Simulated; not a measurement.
**MgO: alloy series**

Base system: MgO in the rock salt structure (space group Fm-3m, No. 225; a = 4.2537 Å).

The other end (x = 1) is CaO in the rock salt structure (space group Fm-3m, No. 225): 14.09 Å³/atom, gap 3.66 eV.

Ca replaces a fraction x of Mg; each row is one arrangement (x, atoms in the cell, starting space group or random), fully relaxed.

Level of theory: PBE, PAW, 420 eV (spin-orbit coupling left out).

Candidates:
(a) x(Ca) = 0.5, 8 atoms, I4_1/amd
(b) x(Ca) = 0.25, 8 atoms, R-3m
(c) x(Ca) = 0.667, 6 atoms, Immm
(d) x(Ca) = 0.5, 8 atoms, Pmmn
(e) x(Ca) = 0.25, 8 atoms, P4/mmm

Before the change:

- Volume per atom: 9.62 Å³

Question: Order them by volume per atom, highest first.

Answer: (c) x(Ca) = 0.667, 6 atoms, Immm (12.67 Å³), (a) x(Ca) = 0.5, 8 atoms, I4_1/amd (12.00 Å³), (d) x(Ca) = 0.5, 8 atoms, Pmmn (11.90 Å³), (e) x(Ca) = 0.25, 8 atoms, P4/mmm (10.95 Å³), (b) x(Ca) = 0.25, 8 atoms, R-3m (10.70 Å³)

Each cell is one ordered arrangement of few atoms, which overstates ordering effects compared with a random alloy. Whether these cells are dynamically stable was not tested.
